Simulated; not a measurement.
**Antifluorite Li2S**

Method: LDA (plane waves, PAW).

Run with plane-wave cutoff 520 eV, 10×10×10 k mesh, scalar-relativistic PAW data made under PBE.

Cell: measured lattice: a = b = c = 5.7098 Å, α = β = γ = 90.00°.

```json
{
 "elastic constant C11": "77.8 GPa",
 "elastic constant C12": "11.9 GPa",
 "elastic constant C44": "31.3 GPa",
 "Voigt–Reuss–Hill bulk modulus": "33.9 GPa",
 "polycrystal shear modulus (Hill average)": "32.0 GPa",
 "young_modulus": "72.9 GPa",
 "poisson_ratio": "0.141"
}
```

Note: the cell isn't this level's own, so it is under some stress, which shifts stiffness and frequencies.

Elastic constants are with the ions relaxed.

Static lattice: no zero-point or thermal effects.

It cost roughly 100 core-seconds of CPU time.

The program is a quantum-chemistry and plane-wave code.
